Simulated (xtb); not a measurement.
xtb 6.7.1, GFN2-xTB: Si(F)(H)2(NHMe) (CN[SiH2]F), 10 atoms. The geometry is a generated start, not checked to be a minimum at this level.

```yaml
run_flags: --grad
method: GFN2-xTB
"--acc": 1 (default)
"--etemp (K)": 300 (default)
basis_functions: 28
valence_electrons: 26
```

```xyz
10

Si     1.2516    -0.5140     0.4055
F      2.3116     0.3157    -0.4962
N     -0.2892     0.2146     0.5161
C     -1.2484     0.3249    -0.5579
H      1.1277    -1.7735    -0.3036
H      1.8128    -0.5034     1.7436
H     -0.4467     0.9089     1.2296
H     -2.2555     0.4333    -0.1528
H     -1.0500     1.1753    -1.2226
H     -1.2140    -0.5817    -1.1618
```

One run each on 1 thread. Values of broydamp tried: 0.02, 0.05, 0.1, 0.2, 0.4 (default), 0.6, 0.8, 1.

### Question
How does the count of SCC iterations change with broydamp, and where is it least?

### Answer
Fewest SCC iterations, within one of each other: 0.4 (default) with 12, 0.6 with 12, 0.8 with 11, 1 with 12. The count rises to 19 at 0.02. All converge to one solution.

| broydamp | SCC iterations | end |
|---|---|---|
| 0.02 | 19 | same solution |
| 0.05 | 18 | same solution |
| 0.1 | 16 | same solution |
| 0.2 | 14 | same solution |
| 0.4 (default) | 12 | same solution |
| 0.6 | 12 | same solution |
| 0.8 | 11 | same solution |
| 1 | 12 | same solution |
